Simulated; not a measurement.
The slab is Si(100) 2x1 dimer surface, one row of 4 dimers, 5 layers, bottom layer H-capped and fixed, every top atom capped by H; cell 7.7 x 15.3 Å; two neighbouring H replaced by OH; about 5 Å thick over the host's atoms, 24 atoms held; the lower dihydride is canted and the layers over it are shifted sideways by a few tenths of an Å, alike in all states. Computed with PBE-D3(BJ) (plane waves to 420 eV, PAW). Sampling: 2x1x1 k points. The slab states were run without spin polarisation. Results hold for this slab, coverage and mesh. No zero-point or entropy terms are included. Each state was relaxed from one prepared geometry.

End state of this step: the surface fragment of GeH4 exchanges a second ligand with a neighbouring O-H group. Atoms near the product:

```
atom     x (Å)   y (Å)   z (Å)
------  ------  ------  ------
Si(32)   1.676   8.309   7.550
Si(33)   1.675  12.148   7.611
Si(34)  -3.601   8.305   7.556
Si(35)  -3.591  12.147   7.608
Si(36)   1.033  10.242   6.391
Si(38)  -2.951  10.237   6.395
H(60)    1.148  12.142   9.016
H(61)   -3.060  12.140   9.014
O(62)   -3.361   8.265   9.219
O(64)    1.421   8.283   9.213
H(65)   -0.632   9.873   9.500
Ge(a0)   2.864   8.335  10.302
H(a2)    2.853   7.076  11.180
H(a3)    2.867   9.684  11.038
H(a4)   -1.158  10.409   9.436
```

What energy does it take to move H2 into the gas, one a cell, with the surface relaxed behind it, and what are its closest contacts before it leaves?

0.10 eV. Its closest contacts to the rest of the cell: H(a4)...H(61) 2.61 Å, H(65)...O(64) 2.61 Å, H(a4)...H(60) 2.91 Å.
